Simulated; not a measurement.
**Lattice parameter c of GaAs (model structure, started from the h-BN type, P6₃/mmc, No. 194, 4 atoms in the cell) at several levels of theory**

No measured value is used here.

| level (code) | value (Å) |
|---|---|
| PBE | 5.578 |
| PBEsol | 5.453 |
| PBE-D3(BJ) | 5.514 |

The program's density-functional and Hartree–Fock values are scalar-relativistic unless marked +SOC, with PAW data made under PBE.

A model structure was made by putting elements into a prototype or built by hand; it is no filed structure, need not be a known phase, and can be a saddle point held by its symmetry.

The program is a first-principles code.
